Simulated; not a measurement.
The parent structure is MgI2 in the CdI2 type structure (space group P-3m1, No. 164; a = 4.1244 Å, c = 6.8311 Å; layered, stacked along the Cartesian z axis). Axes: x lies along a and z along c of the hexagonal cell.

The values are results of DFT with PBE-D3(BJ), PAW potentials and a 420 eV plane-wave cutoff, no spin-orbit coupling, not measurements.

Perturbation: every lattice vector is stretched by 0.50 %; the atoms relax in the strained cell.

Question: Predict the stress tensor and what it implies for the stiffness.

Answer: Stress of the strained cell less that of the base (GPa, compression positive):
```
  -0.34    0.00    0.00
   0.00   -0.34    0.00
   0.00    0.00   -0.16
```

Then B = −ΔP/(ΔV/V₀) with ΔV/V₀ = 0.0151 gives secant stiffness values (nonlinear terms included at this strain): B (at held cell shape, above the free-shape value) ≈ 18 GPa.

Stability against distortions was not tested.
